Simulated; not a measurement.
A 55-atom cell of C interstitial in bcc W, charge 0, off equilibrium (a step of a relaxation). Level of theory: PBE, PAW (plane waves to 420 eV). 4×4×4 shifted k-points, no spin polarisation. The relaxation began from host sites. No random moves were made, so the site's symmetry is held. Other starts of this defect can end lower.

```
55
Lattice="9.553 0.000 0.000 0.000 9.553 0.000 0.000 0.000 9.553" Properties=species:S:1:pos:R:3 pbc="T T T"
W      0.000     0.000     0.000
W      1.592     1.592     1.592
W      0.000     0.000     3.184
W      1.592     1.592     4.776
W      0.000     0.000     6.369
W      1.592     1.592     7.961
W      0.000     3.184     0.000
W      1.592     4.776     1.592
W      0.000     3.184     3.184
W      1.592     4.776     4.776
W      0.000     3.184     6.369
W      1.592     4.776     7.961
W      0.000     6.369     0.000
W      1.592     7.961     1.592
W      0.000     6.369     3.184
W      1.592     7.961     4.776
W      0.000     6.369     6.369
W      1.592     7.961     7.961
W      3.184     0.000     0.000
W      4.776     1.592     1.592
W      3.184     0.000     3.184
W      4.776     1.592     4.776
W      3.184     0.000     6.369
W      4.776     1.592     7.961
W      3.184     3.184     0.000
W      4.776     4.776     1.592
W      3.184     3.184     3.184
W      4.776     4.776     4.776
W      3.184     3.184     6.369
W      4.776     4.776     7.961
W      3.184     6.369     0.000
W      4.776     7.961     1.592
W      3.184     6.369     3.184
W      4.776     7.961     4.776
W      3.184     6.369     6.369
W      4.776     7.961     7.961
W      6.369     0.000     0.000
W      7.961     1.592     1.592
W      6.369     0.000     3.184
W      7.961     1.592     4.776
W      6.369     0.000     6.369
W      7.961     1.592     7.961
W      6.369     3.184     0.000
W      7.961     4.776     1.592
W      6.369     3.184     3.184
W      7.961     4.776     4.776
W      6.369     3.184     6.369
W      7.961     4.776     7.961
W      6.369     6.369     0.000
W      7.961     7.961     1.592
W      6.369     6.369     3.184
W      7.961     7.961     4.776
W      6.369     6.369     6.369
W      7.961     7.961     7.961
C      0.000     0.796     1.592
```

Question: Which atoms (counted from 1) feel the largest forces, and how much energy is released by the end of this relaxation?

Answer: 
```tsv
atom	Fx	Fy	Fz	size (eV/Å)
W1	0.00	-3.99	-7.61	8.59
W2	7.61	3.99	0.00	8.59
W3	0.00	-3.99	7.61	8.59
W38	-7.61	3.99	0.00	8.59
```
Relaxation lowers the energy by 3.42 eV.
